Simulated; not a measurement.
# Thickness series in Tl

Start from Tl in the hcp (Mg type) structure (space group P6_3/mmc, No. 194; a = 3.521 Å, c = 5.603 Å). Axes: x lies along a and z along c of the hexagonal cell.

Free-standing slabs (1 atom(s) a layer) normal to the z axis with 15 Å of vacuum; in-plane cell held at bulk.

Method: r2SCAN, PAW, cutoff 500 eV, no spin-orbit coupling, earlier PAW set.

Notes on the quantities. excess energy per area of both faces: slab less bulk energy over the cell's area: twice a surface energy; uncertain by up to 0.1 J/m²; layer's space group: with vacuum.

```json
[
 {"case": "base", "excess energy per area of both faces": "–", "layer's space group": "–", "thickness between the outermost nuclei": "–", "shortest interatomic distance": "3.461 Å"},
 {"case": "1 layer", "excess energy per area of both faces": "–", "layer's space group": "P6/mmm (No. 191)", "thickness between the outermost nuclei": "–", "shortest interatomic distance": "3.521 Å"},
 {"case": "2 layers", "excess energy per area of both faces": "0.76 J/m²", "layer's space group": "P-3m1 (No. 164)", "thickness between the outermost nuclei": "2.87 Å", "shortest interatomic distance": "3.519 Å"},
 {"case": "3 layers", "excess energy per area of both faces": "?", "layer's space group": "P-6m2 (No. 187)", "thickness between the outermost nuclei": "5.42 Å", "shortest interatomic distance": "?"},
 {"case": "4 layers", "excess energy per area of both faces": "0.63 J/m²", "layer's space group": "P-3m1 (No. 164)", "thickness between the outermost nuclei": "8.11 Å", "shortest interatomic distance": "3.323 Å"},
 {"case": "5 layers", "excess energy per area of both faces": "0.7 J/m²", "layer's space group": "P-6m2 (No. 187)", "thickness between the outermost nuclei": "11.02 Å", "shortest interatomic distance": "3.405 Å"},
 {"case": "6 layers", "excess energy per area of both faces": "0.7 J/m²", "layer's space group": "P-3m1 (No. 164)", "thickness between the outermost nuclei": "13.91 Å", "shortest interatomic distance": "3.425 Å"},
 {"case": "7 layers", "excess energy per area of both faces": "0.7 J/m²", "layer's space group": "P-6m2 (No. 187)", "thickness between the outermost nuclei": "16.62 Å", "shortest interatomic distance": "?"}
]
```

Problem. What belongs in the blanks?

Solution. 
- 3 layers, excess energy per area of both faces: 0.66 J/m²
- 3 layers, shortest interatomic distance: 3.386 Å
- 7 layers, shortest interatomic distance: 3.392 Å

The excess energy carries the mismatch between the slab's and the bulk's meshes. No phonon test of stability was made.
